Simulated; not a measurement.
Au, response to strain

Start from Au in the fcc (Cu type) structure (space group Fm-3m, No. 225; a = 4.0834 Å). Axes: x, y, z lie along the cube axes.

Strains are applied to the cell and any free atomic positions relax; under biaxial strain the out-of-plane vector relaxes too; under stress the whole cell relaxes.

All numbers come from PBEsol, without spin-orbit coupling.

Notes on the quantities. pressure: mean of the normal stresses, compression positive; energy relative to the base: free energy F.

```tsv
case	pressure	volume per atom	space group	energy relative to the base
base	0.0 GPa	17.02 Å³	Fm-3m (No. 225)	0 meV/atom
biaxial strain +0.31 %, plane normal [111], relaxed out of plane	-0.4 GPa	17.06 Å³	R-3m (No. 166)	+0.2 meV/atom
uniaxial strain ε_xx = −0.57 %	[?]	16.93 Å³	I4/mmm (No. 139)	+0.3 meV/atom
uniaxial strain ε_zz = +0.55 %	-0.9 GPa	17.12 Å³	I4/mmm (No. 139)	+0.3 meV/atom
uniaxial stress, 8 GPa tension along z	–	17.47 Å³	I4/mmm (No. 139)	+40 meV/atom
tensor shear ε_xz = −0.94 %	0.0 GPa	17.02 Å³	Immm (No. 71)	+0.7 meV/atom
```

Complete the table.


- uniaxial strain ε_xx = −0.57 %, pressure: 1.0 GPa

Without a gap, meshes like the base's 20×20×20 leave anisotropic stresses uncertain by several tenths of a GPa, and small strain energies with them. Beyond what the load breaks, stability against distortions was not tested.
